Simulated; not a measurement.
Start from LiOsO$_{3}$ (space group R3c, No. 161; a = 5.0296 Å, c = 13.2190 Å (hexagonal axes); a cell from a computed database, its experimental status unchecked).

All numbers come from PBEsol/PAW, no spin-orbit coupling.

For the base:

```
Quantity                 Value
---------------  -------------
Space group      R3c (No. 161)
Volume per atom        9.65 Å³
```

Modification: Ba takes the place of Li on all its sites; the structure is relaxed again.

Task: How does this affect the space group and volume per atom?

Result: The space group goes from R3c (No. 161) to Pm-3m (No. 221); the volume per atom grows by 3.01 Å³, from 9.65 Å³ to 12.66 Å³.

Relaxations started from symmetric cells, and stability against distortions was not tested. For BaOsO3 in this form, whether it has been made was not checked. Starting moments died away, wholly or in part, for the base; another magnetic solution may exist. No Hubbard U is applied, and correlation can decide whether such a compound is a metal. All final runs are without spin polarisation.
